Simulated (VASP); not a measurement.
GaN: band gap against strain

GaN (wurtzite, P6_3mc, 11.756 Å³/atom and stress up to 0.19 GPa in the relaxed cell, c along z) under an equal strain ε along x and y, with z held. PBE in VASP (plane waves, PAW), 600 eV, 12×12×6 Γ-centred mesh, Gaussian smearing 0.05 eV; ions are relaxed, or left where forces stay under 0.02 eV/Å, within the symmetry of each cell. Gaps are the smallest on the run's k-mesh, which can miss an edge that lies off it, without spin-orbit coupling; in all rows the valence edge lies at Γ and the conduction edge at Γ.

Here s stands for strain and Eg for gap.

| strain (%) | gap (eV) |
|---|---|
| 0.00 | 1.720 |
| 0.50 | 1.669 |
| 1.00 | 1.593 |
| 1.50 | 1.515 |
| 3.00 | ? |

Taking a straight line for Eg over the 4 complete rows: Means: s 0.75000, Eg 1.6242. About the means, the sum of products is -0.17275 and the sum of squares of s is 1.2500; the slope is their ratio. Least squares gives Eg = 1.7279 - 0.13820·s. Residuals (row less fit): -0.0079, 0.0102, 0.0033, -0.0056; standard error 0.0102 (degrees of freedom: 2). Over these rows the gap moves by -13.8 ± 0.9 eV per unit strain.

Problem. What does the fit predict for Eg at s = 3.00, and how far is the calculated value from it?

Solution. Eg = 1.7279 - 0.13820 × 3.0 = 1.3133 eV. The calculation gives 1.284 eV, 0.0293 eV below the prediction (6.7 % of the range of Eg in the table once this row is filled in). The row lies outside the fitted rows, so this is an extrapolation. From the scatter of the fitted rows alone, a prediction at this place has a standard error of 0.0235 eV, so the miss is 1.2 times that.

A polynomial of degree 2 through the 6 other runs of the series gives 1.269 there. Rows are the converged runs of the series near zero and its far end, less any whose ions stayed unrelaxed beside relaxed ones. The gap falls less over the first step of strain than over each later one, as expected where in-plane tension changes the order of the top valence levels at Γ. The straight line mixes the slopes before and after this crossing, so its slope is too shallow for the larger strains.
